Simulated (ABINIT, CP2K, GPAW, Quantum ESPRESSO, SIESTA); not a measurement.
# One structure in several programs: TaN (Fm-3m, 2 atoms in the cell)

Self-consistent single point, at a second geometry (lattice scaled by 0.98). First geometry:

```
TaN
1.0
    0.00000     2.21132     2.21132
    2.21132     0.00000     2.21132
    2.21132     2.21132     0.00000
Ta N
1 1
Direct
  0.50000   0.50000   0.50000
  0.00000   0.00000   0.00000
```

Shared settings, as Quantum ESPRESSO writes them: occupations = smearing; smearing = gauss; degauss = 0.0147 Ry; K_POINTS = automatic 9 9 9 0 0 0. Potentials and cutoffs stand in the table.

```tsv
code	model	ΔF from the first geometry (meV/atom)	pressure (GPa)	cutoff
SIESTA	GGA PBE, numerical atomic orbitals TZP, PseudoDojo PBE standard norm-conserving potentials (rewritten from UPF to PSML)	42.8	22.78	grid 350 Ry
Quantum ESPRESSO	PBE, PseudoDojo standard norm-conserving (PBE) pseudopotentials	36.1	20.82	85 Ry
GPAW	PBE, GPAW PAW datasets PBE (gpaw-data 1.0.1)	39.4	–	900 eV
CP2K	PBE, GPW, DZVP-MOLOPT-SR-GTH basis, GTH-PBE potentials (GTH_POTENTIALS)	14.6	14.68	grid 500 Ry
ABINIT	PBE, norm-conserving pseudopotentials (PseudoDojo nc-sr-05 PBE standard)	36.1	20.82	42 Ha
```

A dash marks a value that a program does not give, or that is left out as unsure.

On SIESTA's run: spin-orbit coupling is off. Spin polarisation is off.

The spread over the programs that give each value: ΔF from the first geometry within 28.2 meV/atom; pressure within 8.10 GPa.

SIESTA and CP2K use small atom-centred bases, whose incompleteness enters pressures, forces and empty levels differently from a plane-wave cutoff. The pressure of GPAW is left out: its cutoff lies under the one at which its stress was checked. In the pressure, SIESTA (by 1.95) and CP2K (by 6.14) lie more than 1 GPa from the median of the plane-wave programs.

The starting cell comes from a database of computed structures (which also holds hypothetical and non-ambient phases and stackings), without a prior relaxation at this level. For this run, on top of that: lattice scaled by 0.98.

Left out of this page: Elk and FLEUR (not drawn, or without a comparable value).
